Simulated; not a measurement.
# How far PBE and r2SCAN part for Zr, strain tensor (xx, yy, zz, yz, xz, xy) = (+1.43, +1.01, −0.84, −0.64, +1.11, +0.05) %

Start from Zr in the hcp (Mg type) structure (space group P6_3/mmc, No. 194; a = 3.230 Å, c = 5.179 Å; relaxed with 0.1 eV smearing). Axes: x lies along a and z along c of the hexagonal cell.

(Cell as relaxed with PBE.)

Levels (PAW): PBE (420 eV, no spin-orbit coupling); r2SCAN (500 eV, no SOC).

Each level relaxes its own structure.

```json
[
 {"base": "volume per atom", "PBE": "23.40 Å³", "r2SCAN": "23.51 Å³"},
 {"base": "lattice parameter a", "PBE": "3.230 Å", "r2SCAN": "3.244 Å"},
 {"base": "band gap", "PBE": "zero", "r2SCAN": "zero"}
]
```

The change: strain tensor (xx, yy, zz, yz, xz, xy) = (+1.43, +1.01, −0.84, −0.64, +1.11, +0.05) %, atoms relaxed at fixed cell.

```csv
quantity,PBE,r2SCAN
"stress (xx, yy, zz, yz, xz, xy; compression positive)","(-2.0, -1.8, -0.2, 0.3, -0.6, 0.0) GPa",(withheld)
shortest interatomic distance,3.149 Å,(withheld)
energy relative to the base (free energy F),+4.6 meV/atom,(withheld)
band gap,zero,(withheld)
```

Predict the r2SCAN column.


- stress (xx, yy, zz, yz, xz, xy; compression positive), r2SCAN: (-2.2, -1.9, -0.1, 0.4, -0.7, 0.0) GPa
- shortest interatomic distance, r2SCAN: 3.145 Å
- energy relative to the base (free energy F), r2SCAN: +5.2 meV/atom
- band gap, r2SCAN: zero

PBE's shortest interatomic distance lies 0.004 Å above r2SCAN's (0.1 %); PBE's energy relative to the base lies 0.6 meV/atom below r2SCAN's; the two agree on the band gap. Neither level is exact; r2SCAN is the comparison here, not a measurement.

Whether these cells are dynamically stable was not tested. The final runs are not spin-polarised.
